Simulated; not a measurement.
The reference is FeSi₂ (space group P4/mmm, No. 123; not spin-polarised; relaxed with 0.1 eV smearing).

```xyz
3
Lattice="2.6774 0.0000 0.0000 0.0000 2.6774 0.0000 0.0000 0.0000 5.1062" Properties=species:S:1:pos:R:3 pbc="T T T"
Fe     0.0000     0.0000     0.0000
Si     1.3387     1.3387     3.7185
Si     1.3387     1.3387     1.3878
```

Cartesian axes are those of the cell as printed.

The values are results of PBEsol, spin-orbit coupling left out, not measurements.

Before the change:

The pressure is 0.0 GPa and the shortest interatomic distance is 2.331 Å. The band gap is zero.

It is then changed as follows: a pure shear with ε_xy = ε_yx = 0.0195, atoms relaxed at fixed cell.

### Question
Estimate the effect on the pressure, shortest interatomic distance, energy relative to the base and band gap.

### Answer
The pressure (mean of the normal stresses, compression positive) goes from zero to 0.3 GPa; the shortest interatomic distance drops by 0.013 Å (2.331 Å → 2.318 Å); the energy rises by 7.4 meV/atom; the band gap is still zero.

The cells carry an imposed strain or load. Whether these cells are dynamically stable was not tested. Starting moments died away, wholly or in part, for the base; another magnetic solution may exist. The final runs are not spin-polarised.
